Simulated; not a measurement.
**A computed series for ZnSiP2: point defects**

The reference is a 16-atom supercell of ZnSiP₂ in the chalcopyrite structure (space group I-42d, No. 122) at its relaxed geometry.

```yaml
crystal:
  lattice:
    - [-5.37751, 5.37751, 0.00000]
    - [2.68876, 2.68876, 5.23303]
    - [2.68876, 2.68876, -5.23303]
  atoms:
    - { symbol: Zn, position: [0.25000, 0.50000, 0.00000] }
    - { symbol: Zn, position: [0.75000, 0.00000, 0.50000] }
    - { symbol: Zn, position: [0.00000, 0.00000, 0.00000] }
    - { symbol: Zn, position: [0.50000, 0.50000, 0.50000] }
    - { symbol: Si, position: [0.75000, 0.50000, 0.00000] }
    - { symbol: Si, position: [0.25000, 0.00000, 0.50000] }
    - { symbol: Si, position: [0.00000, 0.50000, 0.50000] }
    - { symbol: Si, position: [0.50000, 0.00000, 0.00000] }
    - { symbol: P, position: [0.00840, 0.13340, 0.38340] }
    - { symbol: P, position: [0.50840, 0.63340, 0.88340] }
    - { symbol: P, position: [0.99160, 0.61660, 0.86660] }
    - { symbol: P, position: [0.49160, 0.11660, 0.36660] }
    - { symbol: P, position: [0.75840, 0.61660, 0.36660] }
    - { symbol: P, position: [0.25840, 0.11660, 0.86660] }
    - { symbol: P, position: [0.24160, 0.63340, 0.38340] }
    - { symbol: P, position: [0.74160, 0.13340, 0.88340] }
```

One neutral defect a cell, atoms relaxed at fixed cell.

The values are results of an electronic-structure code, r2SCAN, PAW, cutoff 500 eV, without spin-orbit coupling, not measurements.

```json
[
 {"change": "perfect supercell", "largest displacement of a host atom from its site in the perfect cell": "–", "pressure": "0.0 GPa"},
 {"change": "P on a Zn site (antisite), symmetric start", "largest displacement of a host atom from its site in the perfect cell": "0.07 Å", "pressure": "0.5 GPa"},
 {"change": "Al on a P site", "largest displacement of a host atom from its site in the perfect cell": "0.26 Å", "pressure": "2.9 GPa"},
 {"change": "H interstitial (started 2.16 Å from the nearest host atom)", "largest displacement of a host atom from its site in the perfect cell": "[?]", "pressure": "[?]"},
 {"change": "P vacancy, symmetric start", "largest displacement of a host atom from its site in the perfect cell": "0.35 Å", "pressure": "-0.9 GPa"},
 {"change": "Sn on a Si site", "largest displacement of a host atom from its site in the perfect cell": "0.21 Å", "pressure": "4.4 GPa"}
]
```

**Question.** Some entries are withheld; estimate them.

**Answer.** 
- H interstitial (started 2.16 Å from the nearest host atom), largest displacement of a host atom from its site in the perfect cell: 0.12 Å
- H interstitial (started 2.16 Å from the nearest host atom), pressure: 1.0 GPa

Other magnetic orders, which the real material may have, were not ruled out. The cell is small, so the values are those of an ordered compound at a high defect concentration; dilute-limit values will differ. A case with no gap was solved on a k-mesh chosen for an insulator, which is coarse for it. Defects with a symmetric start kept the site's symmetry and may sit on a saddle; the others started slightly shaken. Seeded moments were not kept for P on a Zn site (antisite), Al on a P site, H interstitial (started 2.16 Å from the nearest host atom) and Sn on a Si site.
